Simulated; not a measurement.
SiSe2 (Ibam, No. 72, 6 atoms in the cell; start mp-1179443) was calculated with PBE0 (plane waves, PAW).

Input:

Input:
```yaml
crystal:
  lattice:
    - [-3.1524593877, 4.6464253859, 2.9279009065]
    - [3.1524593877, -4.6464253859, 2.9279009065]
    - [3.1524593877, 4.6464253859, -2.9279009065]
  atoms:
    - { symbol: Si, position: [0.75, 0.75, 0.0] }
    - { symbol: Si, position: [0.25, 0.25, 0.0] }
    - { symbol: Se, position: [0.3716401648, 0.7051136753, 0.0767538401] }
    - { symbol: Se, position: [0.6283598352, 0.2948863247, 0.9232461599] }
    - { symbol: Se, position: [0.1283598352, 0.2051136753, 0.3334735105] }
    - { symbol: Se, position: [0.8716401648, 0.7948863247, 0.6665264895] }
basis:
  ecutwfc: 460
  ecutrho_ratio: 4
  xc_grid: 2
kpoints:
  mp_grid: { grid: [6, 6, 6] }
hamiltonian:
  xc: pbe0
  dispersion: none
  pseudopotentials: { paw: { folder: ./paw }, kind: paw }
scf:
  occupations: { method: fermi_dirac, width: 0.01 }
  convergence: { dr2_threshold: 0.0000000006 }
output:
  forces: true
  stress: true
  eigenvalues: true
```

Output (set-up and result lines):

```
WARN output.stress: scf.exx.energy_threshold = 1e-6 eV is looser than the 6e-8 eV advised for a stress under a hybrid functional (1e-8 eV for each atom of the …
Crystal: 6 atoms, lattice volume = 171.548 Å³
Basis set: ecut = 460 eV, 3829 PW (Γ), exchange–correlation on 90×90×90 points (8 copies of the dense FFT grid, shifted against one another)
Bands: 44, of which v1, the nominal top of the filled ones, is band 36 counted from 1 (35 counted from 0)
Symmetry: 8 space group operations
Space group: Ibam (ITA 72), of the structure as read, at distance tolerance 5.6e-5 Å
k-points: 46 of 216
Initial density: superposition of atomic densities (chi_scale 0.1, normalization cell, long waves kept (reshape's long-wave potential 0.02 eV rms))
Functional: x = pbe(κ = 0.804, μ = 0.2195149727645171), c = pbe(β = 0.06672455060314922), warm-up for x = 0.75 pbe(κ = 0.804, μ = 0.2195149727645171) + 0.25 exact, c = pbe(β = 0.06672455060314922)
SCF iter   1: F=—  HF=-23150.969436 eV  |F-HF|=—  |Δ(HF+E_count)|=         —  Δρ=3.22e-2  dr2=2.28e0
SCF iter   2: F=—  HF=-23150.674311 eV  |F-HF|=—  |Δ(HF+E_count)|=   2.95e-1  Δρ=1.50e-2  dr2=4.15e-1
  ...
Crystal: 6 atoms, lattice volume = 171.548 Å³
Initial density: handed on by an earlier stage of this run
Functional: x = 0.75 pbe(κ = 0.804, μ = 0.2195149727645171) + 0.25 exact, c = pbe(β = 0.06672455060314922)
Crystal: 6 atoms, lattice volume = 171.548 Å³
Crystal: 6 atoms, lattice volume = 171.548 Å³
SCF iter   1: F=—  HF=-23157.816173 eV  |F-HF|=—  |Δ(HF+E_count)|=         —  Δρ=1.28e-6  dr2=3.14e-9
SCF iter   2: F=-23157.816173 eV  HF=-23157.816173 eV  |F-HF|=6.18e-11  |Δ(HF+E_count)|=  6.88e-10  Δρ=3.87e-7  dr2=2.73e-10
SCF 4 converged in 2 iterations: F = -23157.816173 eV  dr2 = 2.73e-10
Free energy (F): -23157.816173 eV
Internal energy: -23157.816173 eV  (E = F + TS)
E sigma→0 (E₀):  -23157.816173 eV
Fermi energy:    4.923475 eV
--- Stress (GPa, compression-positive) ---
       -0.291966       0.000000       0.000000
        0.000000       0.161830       0.000000
        0.000000       0.000000       0.066126
  P = ⅓ Tr σ = -0.0213 GPa (-0.213 kbar)
```

The PAW data were made under PBE.

Note: cell and atoms aren't relaxed at this level.

A start named mp-… is a Materials Project structure, which need not be a measured phase.
